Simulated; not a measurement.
We consider TiO2 (Pbcn, No. 60; high-pressure phase), described by PBEsol (PAW).

Run with plane-wave cutoff 520 eV, 8×6×8 k mesh (along the axes of the cell as run), perturbation theory, no spin polarisation, scalar-relativistic PAW data made under PBE.

Cell (relaxed at this level):

```cif
data_O8Ti4
_chemical_formula_sum 'Ti4 O8'
_space_group_name_H-M_alt 'Pbcn'
_space_group_IT_number 60
_space_group_name_Hall '-P 2n 2ab'
_cell_length_a 4.53780
_cell_length_b 5.49479
_cell_length_c 4.87892
_cell_angle_alpha 90.000
_cell_angle_beta 90.000
_cell_angle_gamma 90.000
loop_
_atom_site_label
_atom_site_type_symbol
_atom_site_symmetry_multiplicity
_atom_site_Wyckoff_symbol
_atom_site_fract_x
_atom_site_fract_y
_atom_site_fract_z
_atom_site_occupancy
Ti1 Ti 4 c 0.00000 0.17516 0.75000 1
O1 O 8 d 0.22844 0.11820 0.41880 1
```

**Question.** Give the computed high-frequency dielectric constant (mean over three axes) and dielectric constant ε0 (ions relaxed) (mean over three axes).

**Answer.** 
* **high-frequency dielectric constant (mean over three axes)**: 7.44
* **dielectric constant ε0 (ions relaxed) (mean over three axes)**: 67.7

Note: the relaxation could not lower the start's symmetry, so the cell can be a saddle point above a distorted one.

Computing time: about 90 core-minutes (a rough figure).
